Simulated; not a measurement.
## H on the unreconstructed (001) (indexed on the two-atom tetragonal cell) surface of TiAl (top plane Al), one in a 2x2 cell, started at the site 'bridge Al-Al (span 2.8 Å)'

These are PBE (plane waves to 420 eV, PAW) values and carry that method's errors.

Set-up: 21 atoms, 7.9 Å thick at the start under the adsorbate (thin: gaps and levels are the slab's own); mesh 5x5x1; 0.1 eV smearing; dipole correction on; 8 atoms held, the rest relaxed; start symmetry kept, larger cells not searched; no spin, no spin-orbit, no U, no dispersion correction.

```yaml
adsorption energy against ½ H2(g): -0.17 eV
work_function_of_the_top_face: 4.08 eV
change_of_the_work_function: -0.059 eV
shift_of_the_top_vacuum_level_against_the_same_slab_when_clean: -0.051 eV
energy_released_by_relaxation: 0.58 eV
height_of_the_binding_atom_over_the_top_host_atoms: 130.2 pm
nearest_host_atoms_of_the_binding_atom: Al at 1.83 Å, Al at 1.83 Å, Al at 3.42 Å
host_atoms_bonded_to_the_adsorbate_at_the_end: 2 Al
largest_move_of_a_host_atom: 0.10 Å
cost: about 2.1 core-minutes (a rough figure)
```

A negative energy means that adsorption releases energy.
